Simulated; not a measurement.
Starting geometry of a relaxation of a model of amorphous Hf18O39W, as a machine-learned potential (CHGNet) left it. It is a model cell: composition and starting density were chosen by hand, and all elements were melted together.

```yaml
crystal:
  lattice:
    - [9.10435, 0.00000, 0.00000]
    - [0.00000, 9.10435, 0.00000]
    - [0.00000, 0.00000, 9.10435]
  atoms:
    - { symbol: Hf, position: [0.62594, 0.28291, 0.30414] }
    - { symbol: Hf, position: [0.82769, 0.52888, 0.63832] }
    - { symbol: Hf, position: [0.11033, 0.21168, 0.46440] }
    - { symbol: Hf, position: [0.26305, 0.28396, 0.14094] }
    - { symbol: Hf, position: [0.28580, 0.94255, 0.62113] }
    - { symbol: Hf, position: [0.46046, 0.31548, 0.66367] }
    - { symbol: Hf, position: [0.35617, 0.69735, 0.14290] }
    - { symbol: Hf, position: [0.91496, 0.21135, 0.08340] }
    - { symbol: Hf, position: [0.32287, 0.56684, 0.49211] }
    - { symbol: Hf, position: [0.66213, 0.90990, 0.44463] }
    - { symbol: Hf, position: [0.16115, 0.51274, 0.89100] }
    - { symbol: Hf, position: [0.79248, 0.88427, 0.12831] }
    - { symbol: Hf, position: [0.56444, 0.75582, 0.76107] }
    - { symbol: Hf, position: [0.78548, 0.16884, 0.70183] }
    - { symbol: Hf, position: [0.50192, 0.04555, 0.99482] }
    - { symbol: Hf, position: [0.16861, 0.93901, 0.95085] }
    - { symbol: Hf, position: [0.98226, 0.82844, 0.53404] }
    - { symbol: Hf, position: [0.00312, 0.53038, 0.26414] }
    - { symbol: O, position: [0.74363, 0.36151, 0.98405] }
    - { symbol: O, position: [0.46306, 0.58276, 0.66790] }
    - { symbol: O, position: [0.73206, 0.61438, 0.83302] }
    - { symbol: O, position: [0.86705, 0.87065, 0.34528] }
    - { symbol: O, position: [0.91568, 0.17872, 0.86716] }
    - { symbol: O, position: [0.26503, 0.15101, 0.96762] }
    - { symbol: O, position: [0.46417, 0.19989, 0.17272] }
    - { symbol: O, position: [0.31897, 0.47732, 0.06665] }
    - { symbol: O, position: [0.94160, 0.28381, 0.57587] }
    - { symbol: O, position: [0.18012, 0.41473, 0.37243] }
    - { symbol: O, position: [0.72482, 0.72441, 0.58572] }
    - { symbol: O, position: [0.84454, 0.65097, 0.12076] }
    - { symbol: O, position: [0.66722, 0.90173, 0.93599] }
    - { symbol: O, position: [0.08909, 0.18250, 0.24282] }
    - { symbol: O, position: [0.47157, 0.37622, 0.44977] }
    - { symbol: O, position: [0.98311, 0.97948, 0.06358] }
    - { symbol: O, position: [0.60165, 0.86469, 0.23785] }
    - { symbol: O, position: [0.27479, 0.40583, 0.74096] }
    - { symbol: O, position: [0.64432, 0.13122, 0.46300] }
    - { symbol: O, position: [0.48834, 0.87406, 0.57230] }
    - { symbol: O, position: [0.09813, 0.92818, 0.74453] }
    - { symbol: O, position: [0.68247, 0.36755, 0.65807] }
    - { symbol: O, position: [0.42174, 0.67508, 0.34812] }
    - { symbol: O, position: [0.72783, 0.10798, 0.14657] }
    - { symbol: O, position: [0.19990, 0.71719, 0.95003] }
    - { symbol: O, position: [0.38920, 0.91557, 0.82466] }
    - { symbol: O, position: [0.15063, 0.67885, 0.23244] }
    - { symbol: O, position: [0.05258, 0.40133, 0.05924] }
    - { symbol: O, position: [0.30412, 0.16385, 0.58006] }
    - { symbol: O, position: [0.56107, 0.16288, 0.80388] }
    - { symbol: O, position: [0.19835, 0.73596, 0.55918] }
    - { symbol: O, position: [0.51544, 0.65801, 0.97496] }
    - { symbol: O, position: [0.99865, 0.55606, 0.76001] }
    - { symbol: O, position: [0.84007, 0.35434, 0.26868] }
    - { symbol: O, position: [0.94299, 0.60552, 0.45886] }
    - { symbol: O, position: [0.82827, 0.97340, 0.61470] }
    - { symbol: O, position: [0.34547, 0.91607, 0.10260] }
    - { symbol: O, position: [0.11660, 0.99052, 0.46451] }
    - { symbol: O, position: [0.58793, 0.49164, 0.19817] }
    - { symbol: W, position: [0.68792, 0.54505, 0.03084] }
```

Computed with PBE, scalar-relativistic without spin-orbit coupling (plane waves to 420 eV, PAW). Sampling: the zone centre alone; Fermi-Dirac width 0.02 eV; no spin polarisation. The cell may change its volume and shape.

Cut-offs for bonds: Hf-Hf 3.34 Å, Hf-O 2.64 Å, Hf-W 3.19 Å, O-O 1.58 Å, O-W 2.51 Å, W-W 3.04 Å. Two cations that share two anions don't count as bonded, nor two that share one unless they lie closer than Hf-Hf 3.25 Å, Hf-W 3.10 Å, W-W 2.95 Å.

### Question
What does the relaxation do?

### Answer
The energy falls by 22 meV/atom in 26 steps, and the largest force component goes from 1.29 to 0.024 eV/Å. Self-consistency was reached. The volume changes by +2.5 %, to 773.7 Å³ (the energy change holds a step of up to some meV/atom where a fresh plane-wave basis is taken at the new cell). Stress components of up to 0.0 GPa stay. Mean coordination at one set of cut-offs (metal atoms count anions alone where O, N, F or Cl are present): Hf 6.06 to 6.11, O 2.92 to 2.95, W 5.00 to 5.00.

### Question
Which 6 atoms move most, and how (Å, apart from the cell's own change and a common shift)?

### Answer

| atom | dx | dy | dz |
|---|---|---|---|
| O36 | -0.24 | -0.07 | -0.57 |
| Hf14 | 0.09 | 0.24 | 0.30 |
| Hf3 | 0.17 | 0.21 | 0.25 |
| O56 | -0.15 | 0.23 | 0.22 |
| Hf8 | 0.24 | -0.10 | 0.22 |
| O19 | 0.07 | 0.03 | -0.32 |
